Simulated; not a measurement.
The parent structure is WS$_{2}$ (space group P6_3/mmc, No. 194; layered, stacked along the Cartesian z axis).

```yaml
crystal:
  lattice:
    - [3.15413, 0.00000, 0.00000]
    - [-1.57707, 2.73156, 0.00000]
    - [0.00000, 0.00000, 12.14083]
  atoms:
    - { symbol: W, position: [0.66667, 0.33333, 0.75000] }
    - { symbol: W, position: [0.33333, 0.66667, 0.25000] }
    - { symbol: S, position: [0.66667, 0.33333, 0.37970] }
    - { symbol: S, position: [0.33333, 0.66667, 0.87970] }
    - { symbol: S, position: [0.33333, 0.66667, 0.62030] }
    - { symbol: S, position: [0.66667, 0.33333, 0.12030] }
```

Cartesian axes are those of the cell as printed.

Method: plane-wave PAW DFT at the PBE-D3(BJ) level (unnamed code 420 eV), scalar-relativistic without spin-orbit coupling.

Strains are applied to the cell and any free atomic positions relax.

One change was made to it. Results:

```csv
quantity,base,after
band gap,0.88 eV,0.89 eV
smallest direct gap,1.83 eV,1.67 eV
"pressure (mean of the normal stresses, compression positive)",0.00 GPa,-2.35 GPa
```

Q: Which change produced these results?
A. uniaxial strain ε_xx = +3.00 %
B. uniaxial strain ε_xx = +0.60 %
C. uniaxial strain ε_xx = +2.40 %

A: C, uniaxial strain ε_xx = +2.40 %. For comparison, the pressure in the other runs: uniaxial strain ε_xx = +0.60 % gives -0.62 GPa; uniaxial strain ε_xx = +3.00 % gives -2.89 GPa.

With W present, leaving out spin-orbit coupling can change the band edges. Stability against distortions was not tested.
